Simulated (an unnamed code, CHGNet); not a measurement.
# Equilibrium lattice constant a of Ti5Si3 (P6₃/mcm, No. 193) at several levels of theory

No measured value is used here.

```csv
level (code),value (Å)
CHGNet-r²SCAN (CHGNet),7.483
LDA (unnamed code),7.345
PBE (unnamed code),7.470
PBEsol (unnamed code),(withheld)
PBE-D4 (unnamed code),7.418
r²SCAN (unnamed code),7.446
r²SCAN-D4 (unnamed code),(withheld)
```

Task: Some entries are withheld; supply them.

Result: 
- PBEsol (unnamed code), value (Å): 7.403
- r²SCAN-D4 (unnamed code), value (Å): 7.430

The unnamed code's density-functional and Hartree–Fock values are scalar-relativistic unless marked +SOC, with PAW data made under PBE.

Machine-learned potentials (CHGNet-r²SCAN) are trained on DFT data, which may include these solids.
